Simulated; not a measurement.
GaN (wurtzite), pyramidal I {10-11} plane, cut in the gap of 0.52 Å between Ga and N layers, slip along 1/3<11-20>. One fault in a tilted cell, atoms relaxed along the normal alone, height held. The relaxation kept the symmetry of its start, so a lower minimum of less symmetry isn't excluded. Γ-centred 8×5×2 mesh, Fermi-Dirac smearing of 0.05 eV. On the geometry relaxed with PBE (plane waves, PAW), PBE's highest fault energy of the shifts 1/6, 1/3, 1/2 and 2/3 is 5.21 J/m². Scalar-relativistic, no spin-orbit coupling.

Question: What does r2SCAN give on the same geometry, and which way does PBE differ? What does the single point cost against one with a GGA (PBEsol)?

Answer: 5.52 J/m²: PBE lies below it by 6 %. The others differ from it by -6 % (LDA), -6 % (PBEsol). A single point costs roughly 2 times PBEsol's, partly because r2SCAN ran at a higher cutoff (500 eV against 420 eV). r2SCAN is a yardstick, not the exact value, and runs at PBE's lattice, where the bulk stands at -11.0 GPa in LDA, -5.9 GPa in PBEsol, -6.1 GPa in r2SCAN.
